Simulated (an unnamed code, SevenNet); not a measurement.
For HgI2 (P4₂/nmc, No. 137; start mp-568742; a layered polymorph with 24 atoms in the cell, not the common red form, which has the same space group and a smaller cell), the machine-learned potential SevenNet-l3i5 (trained on PBE and PBE+U data) gives:

| Item | Result |
|---|---|
| lattice constant a | 9.071 Å |
| c axis length | 16.551 Å |

Problem. What does r²SCAN+rVV10 (plane waves, PAW; the unnamed code) give for the same quantities?

Solution. 
- lattice constant a: 8.837 Å (shrinks by 2.6 %)
- lattice parameter c: 12.381 Å (shrinks by 25 %)

Changes are worked out from the printed values.

Unless a cell is named, each level is at its own relaxed cell (SevenNet-l3i5 56.75, r²SCAN+rVV10 40.28 Å³/atom).

Levels without +SOC leave out spin–orbit coupling, which shifts energies and cells of such heavy elements.

Caveats: the cell moved over 20 % in volume from its start, as the weakly bound layers drifted apart along c (SevenNet-l3i5); the relaxation could not lower the start's symmetry, so the cell can be a saddle point above a distorted one (SevenNet-l3i5, r²SCAN+rVV10). The unnamed code's density-functional and Hartree–Fock values are scalar-relativistic unless marked +SOC, with PAW data made under PBE.

A start named mp-… is a Materials Project structure, which can be a computed phase never made.
